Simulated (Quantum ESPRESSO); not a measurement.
Parameter sweep on BeSO₄ (I-4, 6 atoms in the cell)

```
BeSO4
1.0
   -2.24500     2.24500     3.45000
    2.24500    -2.24500     3.45000
    2.24500     2.24500    -3.45000
S Be O
1 1 4
Cartesian
  0.00000   0.00000   0.00000
  0.00000   2.24500   1.72500
 -0.57472   1.05066   0.89700
 -1.19434   2.81972   2.55300
  0.57472   3.43934   0.89700
  1.19434   1.67028   2.55300
```

Base run A: PBEsol, GBRV 1.5 ultrasoft (PBESOL) pseudopotentials (Quantum ESPRESSO), self-consistent single point.

Its settings: ecutwfc = 40 Ry; ecutrho = 200 Ry; occupations = smearing; smearing = methfessel-paxton; degauss = 0.0036749 Ry; potentials = {S: s_pbesol_v1.4.uspp.F.UPF, Be: be_pbesol_v1.4.uspp.F.UPF, O: o_pbesol_v1.2.uspp.F.UPF}; K_POINTS = automatic 8 8 8 1 1 1; conv_thr = 1e-09 Ry; mixing_beta = 0.3.

The starting cell comes from a database of published, mostly measured structures (it also holds non-ambient and calculated ones), without a prior relaxation at this level. In the base run, forces exceed 1 eV/Å. The shifted mesh does not hold Γ, so a gap read on it misses any band edge there.

Runs:
- B: pseudopotentials: {S: s_pbesol_v1.4.uspp.F.UPF, Be: be_pbesol_v1.4.uspp.F.UPF, O: o_pbesol_v1.2.uspp.F.UPF} → {S: s_lda_v1.4.uspp.F.UPF, Be: be_lda_v1.4.uspp.F.UPF, O: o_lda_v1.2.uspp.F.UPF} [LDA (PZ)]
- C: pseudopotentials: {S: s_pbesol_v1.4.uspp.F.UPF, Be: be_pbesol_v1.4.uspp.F.UPF, O: o_pbesol_v1.2.uspp.F.UPF} → {S: s_pbe_v1.4.uspp.F.UPF, Be: be_pbe_v1.4.uspp.F.UPF, O: o_pbe_v1.2.uspp.F.UPF}; input_dft: default → rpbe [RPBE]
- D: pseudopotentials: {S: s_pbesol_v1.4.uspp.F.UPF, Be: be_pbesol_v1.4.uspp.F.UPF, O: o_pbesol_v1.2.uspp.F.UPF} → {S: s_pbe_v1.4.uspp.F.UPF, Be: be_pbe_v1.4.uspp.F.UPF, O: o_pbe_v1.2.uspp.F.UPF}; input_dft: default → revpbe [revPBE]
- E: pseudopotentials: {S: s_pbesol_v1.4.uspp.F.UPF, Be: be_pbesol_v1.4.uspp.F.UPF, O: o_pbesol_v1.2.uspp.F.UPF} → {S: s_pbe_v1.4.uspp.F.UPF, Be: be_pbe_v1.4.uspp.F.UPF, O: o_pbe_v1.2.uspp.F.UPF}; input_dft: default → blyp [BLYP]
- F: pseudopotentials: {S: s_pbesol_v1.4.uspp.F.UPF, Be: be_pbesol_v1.4.uspp.F.UPF, O: o_pbesol_v1.2.uspp.F.UPF} → {S: s_pbe_v1.4.uspp.F.UPF, Be: be_pbe_v1.4.uspp.F.UPF, O: o_pbe_v1.2.uspp.F.UPF}; input_dft: default → wc [Wu-Cohen GGA]
- G: pseudopotentials: {S: s_pbesol_v1.4.uspp.F.UPF, Be: be_pbesol_v1.4.uspp.F.UPF, O: o_pbesol_v1.2.uspp.F.UPF} → {S: s_pbe_v1.4.uspp.F.UPF, Be: be_pbe_v1.4.uspp.F.UPF, O: o_pbe_v1.2.uspp.F.UPF}; input_dft: default → pw91 [PW91]
- H: pseudopotentials: {S: s_pbesol_v1.4.uspp.F.UPF, Be: be_pbesol_v1.4.uspp.F.UPF, O: o_pbesol_v1.2.uspp.F.UPF} → {S: s_pbe_v1.4.uspp.F.UPF, Be: be_pbe_v1.4.uspp.F.UPF, O: o_pbe_v1.2.uspp.F.UPF}; input_dft: default → vdw-df2 [vdW-DF2]
- I: pseudopotentials: {S: s_pbesol_v1.4.uspp.F.UPF, Be: be_pbesol_v1.4.uspp.F.UPF, O: o_pbesol_v1.2.uspp.F.UPF} → {S: s_pbe_v1.4.uspp.F.UPF, Be: be_pbe_v1.4.uspp.F.UPF, O: o_pbe_v1.2.uspp.F.UPF}; input_dft: default → vdw-df-cx [vdW-DF-cx]
- J: pseudopotentials: {S: s_pbesol_v1.4.uspp.F.UPF, Be: be_pbesol_v1.4.uspp.F.UPF, O: o_pbesol_v1.2.uspp.F.UPF} → {S: s_pbe_v1.4.uspp.F.UPF, Be: be_pbe_v1.4.uspp.F.UPF, O: o_pbe_v1.2.uspp.F.UPF}; input_dft: default → rvv10 [rVV10]

```tsv
run	pressure (GPa)	largest force (eV/Å)	gap on the mesh (eV)
A	1.69	2.016	6.972
B	-2.76	2.083	6.820
C	7.30	2.037	7.267
D	6.89	2.033	7.253
E	8.12	1.687	7.066
F	2.89	1.958	7.016
G	4.81	1.913	7.082
H	8.44	1.604	6.820
I	3.73	2.036	7.095
J	5.58	1.668	6.721
```

Run E against A: The pressure goes from 1.69 to 8.12 GPa, the largest force goes from 2.016 to 1.687 eV/Å and the gap on the mesh goes from 6.972 to 7.066 eV.

Run H against A: The pressure goes from 1.69 to 8.44 GPa, the largest force goes from 2.016 to 1.604 eV/Å and the gap on the mesh goes from 6.972 to 6.820 eV.
